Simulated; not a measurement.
```xyz
2
Lattice="0.0000 2.7104 2.7510 2.7104 0.0000 2.7510 2.7104 2.7104 0.0000" Properties=species:S:1:pos:R:3 pbc="T T T"
K      0.0000     0.0000     0.0000
F      2.7104     2.7104     2.7510
```

No spin polarisation.

Calculations: PBE, PAW, 420 eV (scalar-relativistic without spin-orbit coupling). k-mesh 11×11×11 (Γ-centred); smearing 0.05 eV (Fermi–Dirac).

Question: What is the computed space group?

Answer: I4/mmm (No. 139).

Question: Predict the gap character.

Answer: Direct at Γ.

Question: Estimate the band gap.

Answer: 5.88 eV.

The cells carry an imposed strain or load. Stability against distortions was not tested. The cell was made from KF in the rock salt structure (space group Fm-3m, No. 225) by this change: uniaxial strain ε_zz = +1.50 %.
